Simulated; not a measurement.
Relaxation of the outer planes of the (100) surface of TaP in its 1x1 cell (cut with top plane 2 P + 2 Ta, bottom plane 2 P + 2 Ta), outermost plane spacing 1.67 Å in the ideal cut.

Method: PBE (plane waves to 420 eV, PAW).

Slab: 28 atoms, P14Ta14, 10.0 Å thick at the start (thin: gaps and levels are the slab's own); k 11x4x1, smearing 0.1 eV, dipole-corrected; all atoms relaxed; held to the start's symmetry, so lower structures may exist; no spin, no spin-orbit, no U.

```csv
plane,atoms,bulk spacing to the next (Å),relaxed spacing (Å),change (%),rumpling (Å)
1,2 P + 2 Ta,1.668,…,…,…
2,2 P + 2 Ta,1.668,1.696,1.7,0.24 (Ta outermost)
```

Some entries are withheld; supply them.


- 1, relaxed spacing (Å): 1.597
- 1, change (%): -4.3
- 1, rumpling (Å): 0.17 (P outermost)
